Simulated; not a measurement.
# One base run on FeCo (Pm-3m, 2 atoms in the cell) and variants with one or two settings moved

```
CELL_PARAMETERS angstrom
      2.85700     0.00000     0.00000
      0.00000     2.85700     0.00000
      0.00000     0.00000     2.85700
ATOMIC_POSITIONS crystal
  Co 0.00000 0.00000 0.00000
  Fe 0.50000 0.50000 0.50000
```
Moments meant for the start (each program seeds them in its own way; μB, in the order of the atoms Co Fe): 3.0 4.0.

Base run A: PBE run with an electronic-structure code, self-consistent single point.

Its settings: basis.ecutwfc = 420 eV; kpoints.mp_grid.grid = 15 15 15; kpoints.mp_grid.shift = 0.5 0.5 0.5; hamiltonian.xc = pbe; hamiltonian.pseudopotentials = {kind: paw} (the program's default PAW files); magnetization.spin_polarized = true; scf.occupations.method = cold; scf.occupations.width = 0.1 eV.

The starting cell comes from a database of published, mostly measured structures (it also holds non-ambient and calculated ones), without a prior relaxation at this level. The magnetic order is the one reached from the typed start; others were not searched systematically. The program's pressure includes its estimate of the finite-basis (Pulay) stress.

ΔF is the free energy per atom less that of run A. 

Run A gave: pressure (GPa) -2.44; size of the net moment (μB/atom) 2.28; k-points 120.

Runs:
- B: kpoints.mp_grid.grid: 15 15 15 → 11 11 11
- C: scf.occupations.method: cold → methfessel_paxton
- D: kpoints.mp_grid.grid: 15 15 15 → 18 18 18; scf.occupations.width: 0.1 eV → 0.3 eV
- E: scf.occupations.width: 0.1 eV → 0.2 eV
- F: crystal.symmetry.detect: default → false
- G: scf.mixing.algorithm: default (the program chose MSR1) → broyden; scf.mixing.beta_mag: default → 0.2
- H: scf.eigensolver.kind: default (the program chose band_cg) → davidson
- I: scf.mixing.preconditioner: default (the program chose none) → none
- J: scf.mixing.algorithm: default (the program chose MSR1) → anderson

Question: What does run E change against A?

Answer: The free energy goes down by 1.6 meV/atom, the pressure hardly changes (-2.44 to -2.40 GPa) and the size of the net moment hardly changes (2.28 to 2.27 μB/atom).

Question: What does run D change against A?

Answer: The free energy falls by 4.3 meV/atom, the pressure moves little (-2.44 to -2.34 GPa) and the size of the net moment moves little (2.28 to 2.27 μB/atom).

Question: What does run B change against A?

Answer: The free energy is nearly the same (within 1 meV/atom), the pressure goes from -2.44 to -2.05 GPa and the size of the net moment moves little (2.28 to 2.29 μB/atom).

```tsv
run	ΔF (meV/atom)	pressure (GPa)	size of the net moment (μB/atom)	k-points
A	0.00	-2.44	2.28	120
B	-0.36	-2.05	2.29	56
C	0.35	-2.43	2.28	120
D	-4.3	-2.34	2.27	165
E	-1.57	-2.40	2.27	120
F	0.00	-2.44	2.28	1688
G	0.00	-2.44	2.28	120
H	0.00	-2.44	2.28	120
I	0.00	-2.44	2.28	120
J	0.00	-2.44	2.28	120
```

Keys are those of the program.
